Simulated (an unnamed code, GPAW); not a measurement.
A GPAW input for a self-consistent single point of MgCd3 (P-6m2, 4 atoms in the cell) (DFT PBEsol, plane waves, GPAW PAW datasets PBEsol (made by gpaw-setup)):

```python
from ase import Atoms
from ase.units import GPa
from gpaw import GPAW

atoms = Atoms(['Mg', 'Cd', 'Cd', 'Cd'],
              cell=[[3.071888, 0.000000, 0.000000],
                    [-1.535944, 2.660333, 0.000000],
                    [0.000000, 0.000000, 9.837642]],
              positions=[[0.000000, 0.000000, 4.918821],
                         [0.000000, 0.000000, 0.000000],
                         [1.535946, 0.886777, 7.356490],
                         [1.535946, 0.886777, 2.481152]],
              pbc=True)

calc = GPAW(mode={'name': 'pw', 'ecut': 850},
            xc='PBEsol',
            kpts={'size': (10, 10, 3), 'gamma': True},
            occupations={'name': 'methfessel-paxton', 'width': 0.05, 'order': 0},
            nbands=-10,
            convergence={'forces': 0.001},
            symmetry={'symmorphic': False, 'tolerance': 0.0005},
            maxiter=100,
            txt='-')

atoms.calc = calc

energy = atoms.get_potential_energy()
print('Energy (eV):', round(energy, 6))
forces = atoms.get_forces()
print('Forces (eV/Ang):')
print(forces.round(5))
stress = atoms.get_stress()
print('Stress (GPa, Voigt):', (stress / GPa).round(4))
```

Task: Give the unnamed-code input for the same structure, mesh, smearing and functional.

Result: This is the input that was run; spellings and numerical settings could be chosen otherwise.

Unnamed-code input:
```yaml
# MgCd3
crystal:
  lattice:
    - [3.07188800, 0.00000000, 0.00000000]
    - [-1.53594400, 2.66033300, 0.00000000]
    - [0.00000000, 0.00000000, 9.83764200]
  atoms:
    - { symbol: Mg, position: [0.00000000, 0.00000000, 0.50000000] }
    - { symbol: Cd, position: [0.00000000, 0.00000000, 0.00000000] }
    - { symbol: Cd, position: [0.66666700, 0.33333300, 0.74779000] }
    - { symbol: Cd, position: [0.66666700, 0.33333300, 0.25221000] }
kpoints:
  mp_grid: { grid: [10, 10, 3] }
hamiltonian:
  xc: pbesol
  pseudopotentials: { paw: { folder: ./paw }, kind: paw }
scf:
  occupations: { method: gaussian, width: 0.05 }
output:
  forces: true
  eigenvalues: true
  stress: true
```

Basis settings and potentials, where a program has them, do not carry over. This input uses DFT, PBEsol, plane waves, PAW files made with PBE.

The starting cell comes from a database of computed structures (which also holds hypothetical and non-ambient phases and stackings), without a prior relaxation at this level. For this run, on top of that: lattice scaled by 0.98.
